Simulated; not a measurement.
Fe with two functionals, Fe → Cr

Take Fe in the bcc (W type) structure (space group Im-3m, No. 229; a = 2.832 Å; ferromagnetic) as the base.

(Cell as relaxed with PBE.)

Levels (PAW): PBE (420 eV, no spin-orbit coupling); PBEsol (420 eV, scalar-relativistic without spin-orbit coupling).

Each level relaxes its own structure.

```
base                      PBE    PBEsol
-------------------  --------  --------
volume per atom      11.35 Å³  10.82 Å³
lattice parameter a   2.832 Å   2.787 Å
band gap                 zero      zero
largest site moment   2.22 μB   2.12 μB
```

It is then changed as follows: every Fe is replaced by Cr, then cell and atoms are relaxed.

```
quantity                  PBE  PBEsol
---------------  ------------  ------
volume per atom      11.55 Å³     ___
magnetic state   non-magnetic     ___
```

Question: What does PBEsol give?

Answer: 
- volume per atom, PBEsol: 11.14 Å³
- magnetic state, PBEsol: non-magnetic

PBE's volume per atom lies 0.41 Å³ above PBEsol's (3.6 %); the two agree on the magnetic state. Neither level is exact; PBEsol is the comparison here, not a measurement.

Other magnetic orders, which the real material may have, were not ruled out. Stability against distortions was not tested. Seeded moments were not kept for Fe → Cr. Spin-polarised in the final run: PBE base and PBEsol base; the other runs are not. Real Cr is antiferromagnetic at low temperature and ambient pressure, an order that this cell doesn't hold.
